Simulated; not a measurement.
## A computed series for Pt: response to strain

Start from Pt in the fcc (Cu type) structure (space group Fm-3m, No. 225; relaxed with 0.1 eV smearing).

```
CELL_PARAMETERS angstrom
      0.00000     1.95989     1.95989
      1.95989     0.00000     1.95989
      1.95989     1.95989     0.00000
ATOMIC_POSITIONS crystal
  Pt 0.00000 0.00000 0.00000
```

Cartesian axes are those of the cell as printed.

Strains are applied to the cell and any free atomic positions relax; under biaxial strain the out-of-plane vector relaxes too.

Computed with DFT with PBEsol, PAW potentials and a 420 eV plane-wave cutoff, spin-orbit coupling left out.

Candidates:
(a) biaxial strain +1.00 %, plane normal [001], relaxed out of plane
(b) biaxial strain −2.00 %, plane normal [001], relaxed out of plane
(c) biaxial strain +3.00 %, plane normal [001], relaxed out of plane
(d) biaxial strain −3.00 %, plane normal [001], relaxed out of plane
(e) biaxial strain −1.00 %, plane normal [001], relaxed out of plane

Order them by out-of-plane strain, lowest first.

(c) biaxial strain +3.00 %, plane normal [001], relaxed out of plane (-4.31 %), (a) biaxial strain +1.00 %, plane normal [001], relaxed out of plane (-1.41 %), (e) biaxial strain −1.00 %, plane normal [001], relaxed out of plane (+1.39 %), (b) biaxial strain −2.00 %, plane normal [001], relaxed out of plane (+2.77 %), (d) biaxial strain −3.00 %, plane normal [001], relaxed out of plane (+4.16 %)

Whether these cells are dynamically stable was not tested. The final runs are not spin-polarised.
